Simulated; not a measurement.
Yb on the B site in zinc-blende BN: one set of geometries, relaxed with PBE, evaluated (PAW, plane waves to 420 eV, 500 eV under r2SCAN) with PBE, r2SCAN.

Set-up: 64-site cell; 2×2×2 shifted k-points; start: the B site; no Hubbard U; energies good to tenths of an eV; flagged in the runs: a doubtful potential alignment.

| quantity | PBE | r2SCAN |
|---|---|---|
| host gap (eV) | 4.46 | 4.99 |
| neutral formation energy against alpha boron, fcc Yb (eV) | 10.54 | 9.59 |
| largest moment on one atom at charge 0 (μB) | 0.75 | 0.86 |

PBE narrows the gap by 0.53 eV against r2SCAN, the highest level run.

The program is an electronic-structure code.
